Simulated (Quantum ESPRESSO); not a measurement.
Output of a Quantum ESPRESSO run (abridged):

```
     Message from routine setup:
     using ibrav=0 with symmetry is DISCOURAGED, use correct ibrav instead
     G-vector sticks info
     --------------------
     sticks:   dense  smooth     PW     G-vecs:    dense   smooth      PW
     Sum        1481    1177    363                64069    45783    7807

     bravais-lattice index     =            0
     lattice parameter (alat)  =      13.0431  a.u.
     unit-cell volume          =    1341.1644 (a.u.)^3
     number of atoms/cell      =            6
     number of atomic types    =            2
     number of electrons       =        64.00
     number of Kohn-Sham states=           38
     kinetic-energy cutoff     =      40.0000  Ry
     charge density cutoff     =     200.0000  Ry
     scf convergence threshold =      1.0E-10
     mixing beta               =       0.7000
     number of iterations used =            8  plain     mixing
     Exchange-correlation=  SLA  PZ   NOGX NOGC
                           (   1   1   0   0   0   0   0)

     crystal axes: (cart. coord. in units of alat)
               a(1) = (   0.958544  -0.284946   0.000000 )
               a(2) = (   0.958544   0.284946   0.000000 )
               a(3) = (  -0.329499   0.000000   1.106447 )

     reciprocal axes: (cart. coord. in units 2 pi/alat)
               b(1) = (  0.521625 -1.754720  0.155340 )
               b(2) = (  0.521625  1.754720  0.155340 )
               b(3) = ( -0.000000  0.000000  0.903794 )

     ./la_lda_v1.uspp.F.UPF
     Pseudo is Ultrasoft + core correction, Zval = 11.0
     Using radial grid of  995 points,  8 beta functions with:
     Q(r) pseudized with  8 coefficients,  rinner =    1.700   1.700   1.700
                                                       1.700   1.700   1.700
                                                       1.700

     ./mg_lda_v1.4.uspp.F.UPF
     Pseudo is Ultrasoft, Zval = 10.0
     Using radial grid of  821 points,  7 beta functions with:
     Q(r) pseudized with  8 coefficients,  rinner =    1.200   1.200   1.200
                                                       1.200   1.200

     atomic species   valence    mass     pseudopotential
     La               11.00   138.90550     La( 1.00)
     Mg               10.00    24.30500     Mg( 1.00)

      4 Sym. Ops., with inversion, found

   Cartesian axes

     site n.     atom                  positions (alat units)
         1        La     tau(   1) = (   0.0959269   0.0000000   0.6158261  )
         2        La     tau(   2) = (   1.4916611   0.0000000   0.4906206  )
         3        La     tau(   3) = (   0.2882308   0.0000000   0.1076462  )
         4        La     tau(   4) = (   1.2993572   0.0000000   0.9988005  )
         5        Mg     tau(   5) = (   0.7257411   0.0000000   0.8587354  )
         6        Mg     tau(   6) = (   0.8618470   0.0000000   0.2477113  )

     number of k points=    24  Methfessel-Paxton smearing, width (Ry)=  0.0147
                       cart. coord. in units 2pi/alat
        k(    1) = (   0.0000000   0.0000000   0.0000000), wk =   0.0266667
        k(    2) = (   0.0000000   0.0000000   0.3012647), wk =   0.0533333
        k(    3) = (   0.1043249   0.3509440   0.0310679), wk =   0.1066667
   [... 21 lines left out ...]

     Dense  grid:    64069 G-vectors     FFT dimensions: (  60,  60,  72)

     Smooth grid:    45783 G-vectors     FFT dimensions: (  54,  54,  64)

     Initial potential from superposition of free atoms

     starting charge      63.2850, renormalised to      64.0000

     negative rho (up, down):  3.373E-01 0.000E+00

     Self-consistent Calculation

     iteration #  1     ecut=    40.00 Ry     beta= 0.70
     Davidson diagonalization with overlap
     ethr =  1.00E-02,  avg # of iterations =  2.0

     Threshold (ethr) on eigenvalues was too large:
     Diagonalizing with lowered threshold

     Davidson diagonalization with overlap
     ethr =  5.06E-04,  avg # of iterations =  2.6

     negative rho (up, down):  2.793E-01 0.000E+00

     total energy              =    -658.82516355 Ry
     estimated scf accuracy    <       0.28413231 Ry

     iteration #  2     ecut=    40.00 Ry     beta= 0.70
     Davidson diagonalization with overlap
     ethr =  4.44E-04,  avg # of iterations =  7.0

     negative rho (up, down):  2.766E-01 0.000E+00

     total energy              =    -658.74998317 Ry
     estimated scf accuracy    <       1.59195135 Ry

     iteration #  3     ecut=    40.00 Ry     beta= 0.70
     Davidson diagonalization with overlap
     ethr =  4.44E-04,  avg # of iterations =  5.0

     negative rho (up, down):  2.646E-01 0.000E+00

     total energy              =    -658.97051513 Ry
     estimated scf accuracy    <       0.00667587 Ry

   [... 9 blocks of this kind left out ...]

     iteration # 13     ecut=    40.00 Ry     beta= 0.70
     Davidson diagonalization with overlap
     ethr =  2.61E-12,  avg # of iterations =  2.1

     negative rho (up, down):  2.596E-01 0.000E+00

     total energy              =    -658.97536278 Ry
     estimated scf accuracy    <          5.9E-10 Ry

     iteration # 14     ecut=    40.00 Ry     beta= 0.70
     Davidson diagonalization with overlap
     ethr =  9.26E-13,  avg # of iterations =  5.0

     negative rho (up, down):  2.596E-01 0.000E+00

     End of self-consistent calculation

          k = 0.0000 0.0000 0.0000 (  5721 PWs)   bands (ev):

   -65.5768 -65.5767 -33.0184 -33.0183 -33.0173 -33.0155 -33.0052 -33.0050
   -23.6773 -23.5657 -23.5317 -23.4974  -7.7889  -7.6639  -7.6520  -7.1342
    -7.1061  -7.0324  -6.9493  -6.8975  -6.8903  -6.7819  -6.7772  -6.7689
     4.8761   6.6539   7.4957   7.7067   8.3322   8.7898   9.1093   9.5936
     9.7338  10.0902  10.1575  10.4009  10.4910  10.7361

          k = 0.0000 0.0000 0.3013 (  5729 PWs)   bands (ev):

   -65.5768 -65.5767 -33.0184 -33.0183 -33.0172 -33.0156 -33.0052 -33.0051
   -23.6574 -23.6062 -23.5105 -23.4980  -7.7663  -7.6267  -7.5489  -7.2933
    -7.0742  -7.0717  -6.9850  -6.9152  -6.8380  -6.8049  -6.7788  -6.7613
     5.2714   6.2012   7.6448   7.9185   8.3279   8.6861   8.9699   9.6008
     9.8175  10.1963  10.2609  10.4018  10.4610  10.6561

   [... 22 blocks of this kind left out ...]

     the Fermi energy is     9.2861 ev

!    total energy              =    -658.97536277 Ry
     estimated scf accuracy    <          2.4E-11 Ry
     smearing contrib. (-TS)   =       0.00052359 Ry
     internal energy E=F+TS    =    -658.97588636 Ry

     The total energy is F=E-TS. E is the sum of the following terms:
     one-electron contribution =    -240.71024597 Ry
     hartree contribution      =     134.44839120 Ry
     xc contribution           =    -228.04867071 Ry
     ewald contribution        =    -324.66536089 Ry

     convergence has been achieved in  14 iterations

     negative rho (up, down):  2.596E-01 0.000E+00

     Forces acting on atoms (cartesian axes, Ry/au):

     atom    1 type  1   force =     0.00380942    0.00000000    0.00039134
     atom    2 type  1   force =    -0.00380942    0.00000000   -0.00039134
     atom    3 type  1   force =     0.00312998   -0.00000000    0.00052563
     atom    4 type  1   force =    -0.00312998    0.00000000   -0.00052563
     atom    5 type  2   force =     0.00066119    0.00000000   -0.00140974
     atom    6 type  2   force =    -0.00066119    0.00000000    0.00140974

     Total force =     0.007371     Total SCF correction =     0.000014

     negative rho (up, down):  2.596E-01 0.000E+00
          total   stress  (Ry/bohr**3)                   (kbar)     P=      -29.58
  -0.00020510   0.00000000   0.00001495          -30.17        0.00        2.20
   0.00000000  -0.00017154   0.00000000            0.00      -25.23        0.00
   0.00001495   0.00000000  -0.00022663            2.20        0.00      -33.34

   JOB DONE.
```

Write an input that gives this output.

Other spellings and defaults could give the same log, and not every line can be read from it. The input that was run (DFT, LDA (PZ), plane waves, GBRV 1.5 ultrasoft (LDA) pseudopotentials):

```fortran
&CONTROL
  calculation = 'scf'
  prefix = 'scf'
  outdir = './out'
  pseudo_dir = './'
  tprnfor = .true.
  tstress = .true.
/
&SYSTEM
  ibrav = 0
  nat = 6
  ntyp = 2
  ecutwfc = 40
  ecutrho = 200
  occupations = 'smearing'
  smearing = 'mp'
  degauss = 0.0147
/
&ELECTRONS
  conv_thr = 1.0d-10
  mixing_beta = 0.7
/
ATOMIC_SPECIES
La   138.9055  la_lda_v1.uspp.F.UPF
Mg    24.3050  mg_lda_v1.4.uspp.F.UPF
ATOMIC_POSITIONS {crystal}
La    0.1457000000    0.1457000000    0.5565800000
La    0.8543000000    0.8543000000    0.4434200000
La    0.1670700000    0.1670700000    0.0972900000
La    0.8329300000    0.8329300000    0.9027100000
Mg    0.5119600000    0.5119600000    0.7761200000
Mg    0.4880400000    0.4880400000    0.2238800000
K_POINTS {automatic}
5 5 3  0 0 0
CELL_PARAMETERS {angstrom}
   6.6160000000    -1.9667350000     0.0000000000
   6.6160000000     1.9667350000     0.0000000000
  -2.2742490000     0.0000000000     7.6368470000
```

The starting cell comes from a database of computed structures (which also holds hypothetical and non-ambient phases and stackings), without a prior relaxation at this level.
